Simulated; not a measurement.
```xyz
2
Lattice="0.0632 2.8341 2.8341 2.8341 0.0632 2.8341 2.8341 2.8341 0.0632" Properties=species:S:1:pos:R:3 pbc="T T T"
Ge     0.0090     0.0090     0.0090
Ge     1.4238     1.4238     1.4238
```

These are PBE with spin-orbit coupling, rigid bands (plane waves, PAW) values and carry that method's errors. Condition of this run: biaxial stress in (111) of 4.2 GPa (compression positive) (the target of the relaxation). Geometry: cell and atoms relaxed with PBEsol, then loaded as said.

**Question.** Is this a good metal at this level?

**Answer.** No. No gap shows, but r2SCAN opens one on the same cell, so the missing gap may be the functional's error (that test had no spin-orbit coupling). N(E_F) is roughly 0.02 states/eV a cell at 300 K and the Drude plasma energy along the best axis is roughly 0.4 eV, far under that of a simple or noble metal. Both values are rough, since the Fermi surface is tiny: taking every second point of the 14 × 14 × 14 k-mesh misses it altogether.
